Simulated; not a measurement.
CdSe under load (space group P6_3mc), the program with PBE with spin-orbit coupling, rigid bands. Condition of this run: biaxial stress in the c plane of 0.7 GPa (compression positive) (the target of the relaxation). Band gap 0.54 eV, N_c = 4.85e17 cm⁻³ and N_v = 1.40e19 cm⁻³ at 300 K, conductivity masses along y (a = (4.27, 0.00, 0.00) Å; b = (-2.13, 3.69, 0.00) Å; c = (0.00, 0.00, 7.08) Å) of 0.0776 mₑ (electrons) and 0.638 mₑ (holes). Take k_BT = 0.02585 eV.

A film of it is 8 nm thick, with its normal along the direction named. Estimate the confinement energies in an infinite well.

ħ²π²/(2m t²) = 0.376 eV·nm²/(m/mₑ × t²) gives 75.7 meV for electrons and 9.21 meV for holes, so the gap would widen to about 0.62 eV. Finite barriers and nonparabolic bands lower this, and with several valleys or bands the heaviest mass along the normal sets the lowest level, not this average.

Find the intrinsic carrier density and the intrinsic Fermi level.

n_i = √(N_c N_v) exp(−E_g/2k_BT) = 2.61e18 × exp(−10.44) = 7.6e13 cm⁻³. The level lies (k_BT/2) ln(N_v/N_c) = 43 meV from mid-gap (positive towards the conduction band). Each 0.1 eV added to the gap lowers n_i by a factor of 6.9.

What thermal injection velocity √(2k_BT/πm) limits a ballistic channel along the direction named?

1.93e7 cm/s for electrons and 6.74e6 cm/s for holes, a ratio of √(m_h/m_e) = 2.87, for dilute carriers.

Rigid bands with the computed gap, which PBE puts far too low for CdSe, so the real intrinsic density is smaller by many orders of magnitude; masses take one relaxation time for all states. Geometry: cell and atoms relaxed with PBEsol.
